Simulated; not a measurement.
## alpha quartz: the defect Ga on the Si site (Ga_Si)

Method: PBE, PAW (plane waves to 420 eV). A 2×2×2 supercell of 72 sites was used; the energies come from a 2×2×2 Γ-centred sampling of its zone. Site at the start: the Si site. Charged cells carry a point-charge image correction with potential alignment at far atoms. Dielectric constants: PBE linear response of the host. Host gap at this level: 5.68 eV. Finite-size and sampling errors can reach tenths of an eV here. The semilocal functional narrows the gap, so deep levels can fall outside it. Spin–orbit coupling is left out. Each state is the lowest found from its start.

Formation energies E_f are given with the Fermi level at the valence-band maximum. Chemical conditions: O-rich (Δμ(Si) = -8.33 eV, Δμ(Ga) = -4.56 eV, bounded by beta Ga2O3; only phases computed here count, gases as isolated molecules at 0 K). Reference phases: Ga: alpha gallium, Si: silicon.

```
charge         moment (μB)  point group  largest move off a lattice site (Å)  image correction with alignment (eV)  E_f, O-rich (eV)
------  ------------------  -----------  -----------------------------------  ------------------------------------  ----------------
+1†     not spin-polarised            –                                 0.31                                  0.24                 –
0                      1.0           C2                                 0.32                                  0.00              1.93
−1      not spin-polarised           C2                                 0.34                                  0.33              2.62
```

† Not settled in this cell, so no level is given: charge +1: a level filled in part, carriers not clearly localised, no spin-polarised start tried, level within 0.1 eV of a band edge or past it.

Point groups are those of the whole cell at tolerances of 0.03 and 0.1 Å ("near" where only the looser one holds); none is given for unsettled states.

Transition levels above the valence-band maximum: ε(0/−1) = 0.70 eV. With a charge missing or unsettled, these needn't be thermodynamic levels. The neutral state keeps its C2 axis, so its hole is shared between equivalent oxygens. PBE favours such spread-out holes over one trapped on a single oxygen, as is known for acceptors like Al in quartz, and so tends to put the acceptor level too close to the valence band.

Flagged in the runs: a doubtful potential alignment, a host whose relaxation on this sampling wasn't shown to rest, a strain field that reaches the edge of the cell.

All states together cost roughly 90 core-minutes.
